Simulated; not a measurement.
Point defects in TaS2

Start from a 27-atom supercell of TaS2 in the CdI2 type structure (space group P-3m1, No. 164; a = 3.329 Å, c = 5.786 Å; layered, stacked along the Cartesian z axis) at its relaxed geometry. This is the undistorted 1T phase, relaxed with its full symmetry kept. 1T-TaS2 is unstable to a charge-density wave, so part of the displacements in a defect cell can come from that distortion and not from the defect alone.

One neutral defect a cell, atoms relaxed at fixed cell.

Method: PBE-D3(BJ), spin-orbit coupling left out, earlier PAW set.

```tsv
case	largest displacement of a host atom from its site in the perfect cell	pressure
perfect supercell	–	0.0 GPa
Ta vacancy, symmetric start	0.15 Å	1.6 GPa
Li interstitial (started 2.35 Å from the nearest host atom), symmetric start	0.24 Å	1.3 GPa
Ta on a S site (antisite)	…	…
```

**Question.** What belongs in the blanks?

**Answer.** 
- Ta on a S site (antisite), largest displacement of a host atom from its site in the perfect cell: 0.29 Å
- Ta on a S site (antisite), pressure: -1.0 GPa

In so small a cell the defect repeats every few ångströms: this is an ordered compound, not a dilute defect. Defects with a symmetric start kept the site's symmetry and may sit on a saddle; the others started slightly shaken. All final runs are without spin polarisation. An odd electron count without spin: TaS2.
